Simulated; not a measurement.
Consider ZnS in the wurtzite structure (space group P6_3mc, No. 186; a = 3.8453 Å, c = 6.3052 Å). Axes: x lies along a and z along c of the hexagonal cell.

Level of theory: PBE, scalar-relativistic without spin-orbit coupling.

Modification: a pure shear with ε_xz = ε_zx = 0.0067; the atoms relax in the strained cell.

Question: Predict the stress tensor and what it implies for the stiffness.

Answer: Stress of the strained cell less that of the base (GPa, compression positive):
```
   0.00    0.00   -0.37
   0.00    0.00    0.00
  -0.37    0.00    0.00
```

Then −Δσ/γ with γ = 2ε = 0.0134 gives relaxed-ion elastic constants: C55 ≈ 28 GPa.

Whether these cells are dynamically stable was not tested.
